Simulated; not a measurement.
A self-consistent single point of AlN (P6_3mc, 12 atoms in the cell) with the unnamed code.

Method of the run: revPBE, PAW files made with PBE (plane waves; the unnamed code).

```yaml
crystal:
  lattice:
    - [3.09247, 0.00000, 0.00000]
    - [-1.54624, 2.67816, 0.00000]
    - [0.00000, 0.00000, 15.17464]
  atoms:
    - { symbol: Al, position: [0.00000, 0.00000, 0.00000] }
    - { symbol: Al, position: [0.00000, 0.00000, 0.50000] }
    - { symbol: Al, position: [0.66667, 0.33333, 0.83325] }
    - { symbol: Al, position: [0.33333, 0.66667, 0.33325] }
    - { symbol: Al, position: [0.66667, 0.33333, 0.16650] }
    - { symbol: Al, position: [0.33333, 0.66667, 0.66650] }
    - { symbol: N, position: [0.00000, 0.00000, 0.87460] }
    - { symbol: N, position: [0.00000, 0.00000, 0.37460] }
    - { symbol: N, position: [0.66667, 0.33333, 0.70785] }
    - { symbol: N, position: [0.33333, 0.66667, 0.20785] }
    - { symbol: N, position: [0.66667, 0.33333, 0.04150] }
    - { symbol: N, position: [0.33333, 0.66667, 0.54150] }
```

Reference input (self-consistent single point, DFT, PBE, plane waves, PAW files): kpoints.mp_grid.grid = 12 12 3; hamiltonian.xc = pbe; hamiltonian.pseudopotentials = {kind: paw} (the program's default PAW files); scf.occupations.method = cold; scf.occupations.width = 0.0037 Ry. This run's input differs from it in these lines:

Unnamed-code input:
```diff
@@ -22,3 +22,3 @@
 hamiltonian:
-  xc: pbe
+  xc: revpbe
   pseudopotentials: { paw: { folder: ./paw }, kind: paw }
```

Log, with long lists cut:

```
SCF iter   1: F=—  HF=-5572.582231 eV  |F-HF|=—  |Δ(HF+E_count)|=         —  Δρ=1.38e-1  dr2=2.94e1  ethr=3.10e-3  ⟨swp⟩=7.7  Hψ=6939  notcnv=0  defer=18
all-band conjugate gradients solve this SCF's bands
preconditioner: auto → none
SCF iter   2: F=—  HF=-5564.427477 eV  |F-HF|=—  |Δ(HF+E_count)|=    8.15e0  S|Δr|=    0.00e0  Δρ=3.63e-2  dr2=1.19e0  ethr=3.10e-3  ⟨swp⟩=3.3  Hψ=3184  notcnv=0  defer=240
   [... lines left out ...]
SCF iter   6: F=—  HF=-5564.231703 eV  |F-HF|=—  |Δ(HF+E_count)|=   2.86e-4  S|Δr|=    0.00e0  Δρ=9.12e-5  dr2=4.07e-6  ethr=1.69e-7  ⟨swp⟩=2.0  Hψ=1975  notcnv=0  defer=240
SCF iter   7: F=—  HF=-5564.231709 eV  |F-HF|=—  |Δ(HF+E_count)|=   6.03e-6  S|Δr|=    0.00e0  Δρ=1.48e-5  dr2=1.06e-7  ethr=8.47e-9  ⟨swp⟩=2.0  Hψ=1867  notcnv=0  defer=240
SCF iter   8: F=-5564.231709 eV  HF=-5564.231709 eV  |F-HF|=2.04e-9  |Δ(HF+E_count)|=   2.01e-7  S|Δr|=    0.00e0  Δρ=1.80e-6  dr2=7.40e-9  ethr=2.08e-10  ⟨swp⟩=14.1  Hψ=7176  notcnv=0
SCF 1 converged in 8 iterations: F = -5564.231709 eV  dr2 = 7.40e-9
Stability not checked (fill_not_monotonic)
Free energy (F): -5564.231709 eV
Internal energy: -5564.231709 eV  (E = F + TS)
E sigma→0 (E₀):  -5564.231709 eV
Fermi energy:    8.994300 eV
--- Forces (eV/Å), atoms counted from 1 ---
  atom   1  Al    -0.00000000     0.00000000    -0.16983812
  atom   2  Al    -0.00000000    -0.00000000    -0.16983812
  atom   3  Al     0.00000000    -0.00000000     0.12185765
  atom   4  Al     0.00000000     0.00000000     0.12185765
  atom   5  Al     0.00000000     0.00000000     0.04201258
   [... lines left out ...]
  atom  12  N     -0.00000000     0.00000000    -0.07605636
--- Stress (GPa, compression-positive) ---
        7.117679       0.000000       0.000000
        0.000000       7.117679       0.000000
        0.000000       0.000000       4.761353
  P = ⅓ Tr σ = 6.3322 GPa (63.322 kbar)
  The stress holds the Pulay correction. Without it, at fixed plane waves, as pw.x and ABINIT print it: P = 6.0969 GPa
```

The run converged in 8 iterations. Against the reference run the pressure goes from 3.56 to 6.33 GPa, the largest force hardly changes (0.166 to 0.170 eV/Å) and the gap on the mesh goes from 3.836 to 3.867 eV.

The starting cell was generated: these elements placed on a structure prototype, without a prior relaxation; it need not be a known phase or ordering of this composition. Its lattice was rescaled by a random factor within 2.5 % of one. With a pressure of about 6 GPa the cell is away from its equilibrium volume at this level. The unnamed code's pressure includes its estimate of the finite-basis (Pulay) stress.
